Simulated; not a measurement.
The parent structure is GaN in the rock salt structure (space group Fm-3m, No. 225; a = 4.219 Å; a model cell).

Method: PBEsol, no spin-orbit coupling.

Before the change:

The gap between the host's bands is 0.54 eV.

The change: electron doping at 5.0×10^20 cm⁻³ (0.00939 per cell), with a uniform compensating background at fixed cell and a 300 K Fermi–Dirac width.

Task: Estimate the effect on the Fermi level from band edge.

Result: The Fermi level relative to the doped band's edge (positive inside the band; to 0.05 eV) comes out as +0.40 eV.

Task: What happens to the gap between the host's bands?

Result: The gap between the host's bands remains 0.54 eV.

Carriers are added with a uniform compensating background; total energy and stress of such cells depend on the potential's zero and are not compared; many-body gap narrowing is missing at this level. No phonon test of stability was made. The base started in Pnma and relaxed to Fm-3m at this level. This is not the structure that GaN has at room temperature and ambient pressure.
